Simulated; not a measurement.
A junction of AlP and BeTe (zinc blende or diamond type) with the (110) plane, the lattice of BeTe, plain interfaces has a valence offset of +0.33 eV and a conduction offset of +0.89 eV (BeTe less AlP; cell of 7/7 layers).

Plane-wave PAW runs of the program at 420 eV without spin–orbit coupling: superlattices relaxed at PBE give the line-up of the potential, and HSE06 the edges of the strained bulks, on coarser meshes and at the points of PBE's edges. Conduction edges are the lowest valleys, and lattices are PBE's, which mostly lie over measured ones. Materials are held in the type named, stable or not, and perovskites are cubic and untilted by symmetry.

The pair is picked from cases where an offset moves by 0.05 eV or more; larger jumps than 0.2 eV per 1 % of strain, or 0.6 eV, are left out as doubtful line-ups.

### Question
How do they change on going to the lattice of Si, all else kept?

### Answer
The valence offset moves by +0.44 eV to +0.77 eV, and the conduction offset moves by -0.28 eV to +0.61 eV.
